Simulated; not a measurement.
Cost and result by functional for the adsorption energy of H2O on the (111) surface of silicon (2x1 π-bonded chains, buckling started the other way; a constructed slab, bottom: 2 H on 2 bottom sites), one in a cell of 52 Å², started at the site 'bridge Si-Si (span 5.9 Å)', in the program (plane waves, PAW). Single points on the PBE structure, on one kind of machine; costs are rough ratios of the slab run's core time (references not counted) to the cheapest single point. r2SCAN's cost holds its higher cutoff (500 against 420 eV). Differences are taken against HSE06 for comparison alone: no measured value is at hand, so the table doesn't rank accuracy. HSE06 ran on a coarser k-mesh, which lowers its cost and may carry part of its shift.

Set-up: 39 atoms, 12.2 Å thick at the start with caps and adatoms under the adsorbate (thin: gaps and levels are the slab's own); mesh 3x3x1; 0.01 eV smearing; dipole correction on; 20 atoms held, the rest relaxed; no symmetry held; no spin, no spin-orbit, no U, no dispersion correction. At the end no host atom lies within bonding distance. In PBE it is, or lies within 0.03 eV of, the lowest of the starts that converged. These notes are the PBE run's. Adsorption energies are against H2O(g). A negative adsorption energy means that the adsorbate is more stable on the surface than in its reference.

| functional | relative cost | adsorption energy (eV) | less HSE06 (eV) |
|---|---|---|---|
| RPBE | 1 | -0.02 | 0.10 |
| r2SCAN | 2 | -0.18 | -0.06 |
| HSE06 | 20 | -0.12 | 0.00 |
| PBE (the relaxed run's value) | – | -0.13 | 0.00 |

The values span 0.16 eV, while the single points' costs differ by a factor of roughly 20. Differences are of unrounded values.

The program is a code for electronic structure.
